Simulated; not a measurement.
Defect: interstitial H in orthorhombic SrSnO3, charge state +1. Calculation: PBE, PAW (plane waves to 420 eV).

Settings: 80 host sites, the relaxed PBE lattice, one k-point at (0.250, 0.250, 0.250), smearing 0.01 eV, spin-restricted, no image-charge correction. Energies are static. The charge state is imposed; whether it is stable for some Fermi level was not computed. Sites that were not tried may lie lower. The start lies 0.045 eV above the lowest site run (PBE).

Barriers: single points on a 2×2×2 k-point mesh shifted by half a step at the bands' geometries.

The step: H moves alone to another site; the atom moves 1.32 Å along (0.06, -0.16, 0.03) of the unit cell; the moving atom starts with neighbours O at 0.99, O at 1.94 Å and ends with O at 1.00, O at 1.97 Å.

Q: Give the migration barrier of this step at the level PBE, PAW.

A: 0.36 eV forward and 0.35 eV back. At the saddle the moving atom has neighbours O at 1.20, O at 1.29; Sn at 2.12 Å. The saddle point's order was not checked.
